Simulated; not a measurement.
A 85-atom cell of Si interstitial in beta Si3N4, charge +2, off equilibrium (a step of a relaxation). These are PBE, PAW (plane waves to 420 eV) values and carry that method's errors. 2×2×2 shifted k-points, no spin polarisation. The relaxation began from the geometry relaxed at the charge before, with small random moves. Other starts of this defect can end lower.

```
85
Lattice="7.664 0.000 0.000 0.000 13.274 0.000 0.000 0.000 8.780" Properties=species:S:1:pos:R:3 pbc="T T T"
Si     0.226     2.653     0.731
Si     1.406     5.371     0.739
Si     1.731     7.964     2.363
Si     2.163    11.860     0.716
Si     2.474     1.206     2.211
Si     3.645     3.943     2.204
Si     4.104     9.400     0.746
Si     5.079    12.190     0.735
Si     5.454     1.548     2.203
Si     6.073     5.069     0.736
Si     6.247     7.760     2.198
Si     7.409    10.836     2.234
N      0.005     4.388     0.729
N      0.082     8.790     2.208
N      1.046     2.188     2.202
N      1.352    11.464     2.228
N      1.460     6.311     2.196
N      2.452     0.251     0.737
N      2.397     8.585     0.739
N      2.836     4.427     0.735
N      3.863     2.233     2.199
N      3.735    11.091     0.731
N      4.866     8.822     2.183
N      5.229     4.667     2.200
N      5.209    13.084     2.210
N      6.278     6.833     0.733
N      6.296     1.964     0.736
N      6.520    11.164     0.725
Si     0.227     2.669     3.663
Si     1.403     5.387     3.692
Si     1.620     8.131     5.130
Si     2.225    11.812     3.699
Si     2.480     1.214     5.124
Si     3.655     3.945     5.121
Si     4.090     9.358     3.679
Si     5.176    12.154     3.671
Si     5.455     1.546     5.122
Si     6.081     5.084     3.664
Si     6.307     7.798     5.121
Si     7.463    10.588     5.133
N      0.004     4.395     3.668
N      0.037     8.859     5.128
N      1.050     2.197     5.121
N      1.386    11.313     5.122
N      1.415     6.408     5.125
N      2.473     0.245     3.671
N      2.513     8.587     3.700
N      2.834     4.434     3.670
N      3.869     2.234     5.125
N      3.817    11.060     3.661
N      4.921     8.859     5.124
N      5.236     4.670     5.127
N      5.236    13.085     5.125
N      6.265     6.841     3.664
N      6.302     1.968     3.661
N      6.604    11.101     3.663
Si     0.228     2.673     6.584
Si     1.404     5.392     6.548
Si     1.742     7.944     7.921
Si     2.259    11.823     6.533
Si     2.475     1.206     8.034
Si     3.642     3.944     8.043
Si     4.096     9.361     6.572
Si     5.175    12.152     6.578
Si     5.454     1.549     8.042
Si     6.075     5.086     6.585
Si     6.257     7.731     8.033
Si     7.405    10.798     8.041
N      0.005     4.397     6.580
N      0.078     8.804     8.074
N      1.047     2.190     8.044
N      1.349    11.441     8.031
N      1.462     6.336     8.038
N      2.465     0.244     6.577
N      2.522     8.551     6.553
N      2.837     4.433     6.578
N      3.864     2.231     8.042
N      3.816    11.065     6.586
N      4.872     8.832     8.065
N      5.233     4.671     8.050
N      5.206    13.089     8.040
N      6.273     6.848     6.587
N      6.304     1.973     6.587
N      6.618    11.091     6.569
Si     0.783     9.440     0.735
```

**Question.** Which atoms (counted from 1) feel the largest forces, and how much energy is released by the end of this relaxation?

**Answer.** 
```csv
atom,Fx,Fy,Fz,size (eV/Å)
Si12,0.94,-0.46,-2.51,2.72
N72,0.60,0.58,-2.11,2.27
Si60,-0.94,-0.46,1.22,1.60
N28,-1.32,0.63,0.51,1.55
N56,-0.43,0.13,1.44,1.51
N70,-0.28,-1.00,-1.01,1.45
```
Relaxation lowers the energy by 0.85 eV.
